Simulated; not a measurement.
Start of a relaxation of wurtzite ZnO, (10-10) cell, strained to AlN +3.0% (held in plane at the lattice of AlN strained by +3 %):

```
CELL_PARAMETERS angstrom
      3.22414     0.00000     0.00000
      0.00000     5.16870     0.00000
      0.00000     0.00000     5.79135
ATOMIC_POSITIONS crystal
  Zn 0.00000 0.00000 0.00000
  O  0.00000 0.37600 0.00000
  Zn 0.50000 0.50000 0.16667
  O  0.50000 0.87600 0.16667
  Zn 0.50000 0.00000 0.50000
  O  0.50000 0.37600 0.50000
  Zn 0.00000 0.50000 0.66667
  O  0.00000 0.87600 0.66667
```

Computed with PBE (plane waves to 420 eV, PAW). Spin–orbit coupling is left out. Its k-point mesh 10×6×6, Fermi–Dirac width 0.01 eV.

Held fixed: cell quantities a, b, angles; free forces relaxed under 0.01 eV/Å.

Q: What does it relax into, and how much energy is released?

A: The energy falls by 0.049 eV, and the end has space group Cmc2_1, which the start had and the run cannot lower.

```
CELL_PARAMETERS angstrom
      3.22414     0.00000     0.00000
      0.00000     5.16870     0.00000
      0.00000     0.00000     5.80315
ATOMIC_POSITIONS crystal
  Zn 0.00000 0.99499 0.99789
  O  0.00000 0.38101 0.99590
  Zn 0.50000 0.49499 0.16878
  O  0.50000 0.88101 0.17077
  Zn 0.50000 0.99499 0.49789
  O  0.50000 0.38101 0.49590
  Zn 0.00000 0.49499 0.66878
  O  0.00000 0.88101 0.67077
```
